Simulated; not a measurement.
Starting structure for S on the 1x1 (100) surface of rock-salt TiC (cut with top plane C + Ti), one in a 2x2 cell, started at the site 'bridge C-Ti (span 2.2 Å)'.

Host crystal: rock-salt TiC, a metal or without a clear band gap (PBE).

```
CELL_PARAMETERS angstrom
      6.12783     0.00000     0.00000
      0.00000     6.12783     0.00000
      0.00000     0.00000    25.50000
ATOMIC_POSITIONS crystal
  C  0.00000 0.00000 0.37102
  C  0.00000 0.50000 0.37102
  C  0.50000 0.00000 0.37102
  C  0.50000 0.50000 0.37102
  Ti 0.25000 0.25000 0.37574
  Ti 0.25000 0.75000 0.37574
  Ti 0.75000 0.25000 0.37574
  Ti 0.75000 0.75000 0.37574
  C  0.25000 0.25000 0.45751
  C  0.25000 0.75000 0.45751
  C  0.75000 0.25000 0.45751
  C  0.75000 0.75000 0.45751
  Ti 0.00000 0.00000 0.45820
  Ti 0.00000 0.50000 0.45820
  Ti 0.50000 0.00000 0.45820
  Ti 0.50000 0.50000 0.45820
  C  0.00000 0.00000 0.54249
  C  0.00000 0.50000 0.54249
  C  0.50000 0.00000 0.54249
  C  0.50000 0.50000 0.54249
  Ti 0.25000 0.25000 0.54180
  Ti 0.25000 0.75000 0.54180
  Ti 0.75000 0.25000 0.54180
  Ti 0.75000 0.75000 0.54180
  C  0.25000 0.25000 0.62898
  C  0.25000 0.75000 0.62898
  C  0.75000 0.25000 0.62898
  C  0.75000 0.75000 0.62898
  Ti 0.00000 0.00000 0.62426
  Ti 0.00000 0.50000 0.62426
  Ti 0.50000 0.00000 0.62426
  Ti 0.50000 0.50000 0.62426
  S  0.12500 0.12500 0.72232
```

These are PBE (plane waves to 420 eV, PAW) values and carry that method's errors.

Slab: 33 atoms, 6.6 Å thick at the start under the adsorbate (thin: gaps and levels are the slab's own); k 5x5x1, smearing 0.1 eV, dipole-corrected; 16 atoms held, the rest relaxed; symmetry of the start imposed; no spin, no spin-orbit, no U, no dispersion correction. Held atoms (counted from 1): 1, 2, 3, 4, 5, 6, 7, 8, 9, 10, 11, 12, 13, 14, 15, 16.

Which atoms move most when this structure relaxes, how far, and what energy is gained?

the energy falls by 2.55 eV; the adsorbate paired with a surface C atom. At the end it is bonded to C + 4 Ti. In PBE it is, or lies within 0.03 eV of, the lowest of the starts that converged. Moves over a fifth of the largest (Å, atoms counted from 1):

```csv
atom,Δx,Δy,Δz
S33,0.70,0.70,-0.77
```

Path of the relaxation:

```
step  E − E_final (eV)  largest force component (eV/Å)
----  ----------------  ------------------------------
1                2.546                           2.766
2                1.768                           2.843
3                1.079                           2.258
4                0.506                           1.157
6                0.096                           1.198
7                0.017                           0.367
8                0.003                           0.095
9                0.000                           0.013
```
